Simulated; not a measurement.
System: BaMg₂P₂ (P-3m1, No. 164, 5 atoms in the cell; start mp-8278). Method: HSE06 (plane waves, PAW).

Settings: plane-wave cutoff 460 eV, 6×6×4 k mesh (along the axes of the cell as run), Fermi–Dirac smearing 0.01 eV, scalar-relativistic PAW data made under PBE.

Cell (relaxed with PBEsol):

```cif
data_BaMg2P2
_chemical_formula_sum 'Ba1 Mg2 P2'
_space_group_name_H-M_alt 'P 1'
_space_group_IT_number 1
_cell_length_a 4.34227
_cell_length_b 4.34227
_cell_length_c 7.50119
_cell_angle_alpha 90.000
_cell_angle_beta 90.000
_cell_angle_gamma 120.000
loop_
_space_group_symop_operation_xyz
  'x, y, z'
loop_
_atom_site_label
_atom_site_type_symbol
_atom_site_fract_x
_atom_site_fract_y
_atom_site_fract_z
_atom_site_occupancy
Ba1 Ba 0.00000 0.00000 0.00000 1
Mg1 Mg 0.66667 0.33333 0.37600 1
Mg2 Mg 0.33333 0.66667 0.62400 1
P1 P 0.66667 0.33333 0.72647 1
P2 P 0.33333 0.66667 0.27353 1
```

### Question
Predict the band gap, smallest direct gap on the k points sampled and direct gap at Γ.

### Answer

- band gap = 1.81 eV (on the SCF k mesh)
- smallest direct gap on the k points sampled = 2.51 eV
- direct gap at Γ = 2.83 eV

Note: cell and atoms aren't relaxed at this level (largest force component 0.15 eV/Å, pressure 1.0 GPa).

Spin–orbit coupling is not included.

The computed numbers hold no vibrational or temperature effects.

A start named mp-… is a Materials Project structure, which need not be a measured phase.

The program is an electronic-structure code.
